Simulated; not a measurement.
Start from SnO in the litharge type structure (space group P4/nmm, No. 129; a = 3.770 Å, c = 4.560 Å; layered, stacked along the Cartesian z axis).

The change: the layers are restacked (one layer a cell, next layer shifted by [1/2, 1/2], start I4/mmm; a/√3 is a third of the long diagonal of a hexagonal layer's cell, and shifts in brackets are in units of the in-plane vectors) and relaxed.

Levels (PAW): PBEsol-D3(BJ) (420 eV, no spin-orbit coupling); r2SCAN (500 eV, no spin-orbit coupling).

The geometry is relaxed with PBEsol-D3(BJ).

| Quantity | Value |
|---|---|
| PBEsol-D3(BJ) smallest direct gap | 2.18 eV |
| PBEsol-D3(BJ) gap character | indirect, k = (0, 0, 0.118) in the run's primitive reciprocal basis → S₀–Γ (9 % along) |
| PBEsol-D3(BJ) band gap | 1.96 eV |
| PBEsol-D3(BJ) width of the top valence band | 1.28 eV |

How does going to r2SCAN change the smallest direct gap, gap character, band gap and width of the top valence band?

The smallest direct gap goes up by 0.50 eV to 2.68 eV; the gap character (in this cell's own zone, which can be folded) remains indirect, k = (0, 0, 0.118) in the run's primitive reciprocal basis → S₀–Γ (9 % along); the band gap rises by 0.25 eV to 2.21 eV; the width of the top valence band rises by 0.04 eV to 1.32 eV.

Single points use the geometry relaxed with PBEsol-D3(BJ). Stability against distortions was not tested. All final runs are without spin polarisation. The restacked crystal is hypothetical, and its layers relax to 6.59 Å apart, against 4.56 Å in the litharge type, which has no gap with PBEsol-D3(BJ). Labels are those of the standard path for the cell's own space group.
